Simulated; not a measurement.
AlAs/InP zinc blende (001) superlattice Al6In6As7P5 on InP, with like interfaces, space group P-4m2.

```yaml
crystal:
  lattice:
    - [4.21475, 0.00000, 0.00000]
    - [0.00000, 4.21475, 0.00000]
    - [0.00000, 0.00000, 34.56241]
  atoms:
    - { symbol: Al, position: [0.00000, 0.00000, 0.04338] }
    - { symbol: As, position: [0.50000, 0.00000, 0.08319] }
    - { symbol: Al, position: [0.50000, 0.50000, 0.12295] }
    - { symbol: As, position: [0.00000, 0.50000, 0.16271] }
    - { symbol: Al, position: [0.00000, 0.00000, 0.20246] }
    - { symbol: As, position: [0.50000, 0.00000, 0.24221] }
    - { symbol: Al, position: [0.50000, 0.50000, 0.28196] }
    - { symbol: As, position: [0.00000, 0.50000, 0.32170] }
    - { symbol: Al, position: [0.00000, 0.00000, 0.36146] }
    - { symbol: As, position: [0.50000, 0.00000, 0.40122] }
    - { symbol: Al, position: [0.50000, 0.50000, 0.44103] }
    - { symbol: As, position: [0.00000, 0.50000, 0.48012] }
    - { symbol: In, position: [0.00000, 0.00000, 0.52678] }
    - { symbol: P, position: [0.50000, 0.00000, 0.56986] }
    - { symbol: In, position: [0.50000, 0.50000, 0.61299] }
    - { symbol: P, position: [0.00000, 0.50000, 0.65605] }
    - { symbol: In, position: [0.00000, 0.00000, 0.69913] }
    - { symbol: P, position: [0.50000, 0.00000, 0.74221] }
    - { symbol: In, position: [0.50000, 0.50000, 0.78529] }
    - { symbol: P, position: [0.00000, 0.50000, 0.82837] }
    - { symbol: In, position: [0.00000, 0.00000, 0.87142] }
    - { symbol: P, position: [0.50000, 0.00000, 0.91455] }
    - { symbol: In, position: [0.50000, 0.50000, 0.95763] }
    - { symbol: As, position: [0.00000, 0.50000, 0.00429] }
```

These are PBE (plane waves to 420 eV, PAW) values and carry that method's errors. No spin–orbit coupling; PBE gaps are too small against experiment. Its k-point mesh 6×6×1, Fermi–Dirac width 0.01 eV.

**Question.** List the levels next to the gap at Γ of this cell's own (folded) zone, from the top of the valence band (the table ends after a fixed count of bands, which can cut a degenerate set).

**Answer.** 
```tsv
band	E − E_v (eV)
v4	-0.286
v3	-0.017
v2	-0.017
v1	0.000
c1	0.718
c2	1.241
c3	1.417
c4	1.664
```
